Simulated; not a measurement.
Amorphous Si26O46, 72 atoms at 2.19 g/cm³, one PBE-relaxed geometry, zone centre. Methods: PBE, scalar-relativistic without spin-orbit coupling; r2SCAN, scalar-relativistic without spin-orbit coupling; HSE06, scalar-relativistic without spin-orbit coupling. Plane waves to 420 eV (r2SCAN 500 eV); exact exchange is cut at the cell's faces. PBE was run without spin polarisation. r2SCAN and HSE06 were run with it and ended with no net moment but small opposed spins (absolute magnetisation 0.6 and 0.4 μB per cell), so their differences from PBE mix the functional with the spin state. The usual formal charges leave 12 electrons over, so the level spacing at the Fermi energy parts defect or band states and needn't be the band gap. At PBE the levels at both edges of the gap are localised (band-tail or defect states), and the nearest spread-out levels lie 4.0 eV apart at the zone centre.

A CHGNet melt-quench gave the starting glass, which DFT then relaxed. O atoms were pushed apart under 1.9 Å during the dynamics, to hinder bonds among them. The hot cell started wider than the set density and was brought back towards it in steps. It is the lowest in DFT energy of 2 quenches. It is a model cell: composition and starting density were chosen by hand, and all elements were melted together. No dispersion term was used. Its density started from a set value of 2.24 and ended at 2.19 g/cm³. The quench (nominally 88 K/ps over its main leg) was far faster than any real one, so the model tends to hold more defects than a real film. A cell of this size samples the disorder only roughly. Volume and shape were free in the relaxation.

The relaxation ran on the zone centre alone. At PBE the level spacing at the Fermi energy is 1.03 eV on a 2×2×2 Γ-centred mesh, and the spacing at the zone centre alone 1.04 eV.

### Question
What zone-centre spacing does r2SCAN give, roughly?

### Answer
0.98 eV (-0.06 eV against PBE).

### Question
What zone-centre spacing does HSE06 give, roughly?

### Answer
1.36 eV (+0.32 eV against PBE).

The highest filled and the lowest empty state spread over these numbers of atoms (participation numbers): PBE: 6.3 and 6.9; r2SCAN: 6.7 and 8.2; HSE06: 6.1 and 7.2.
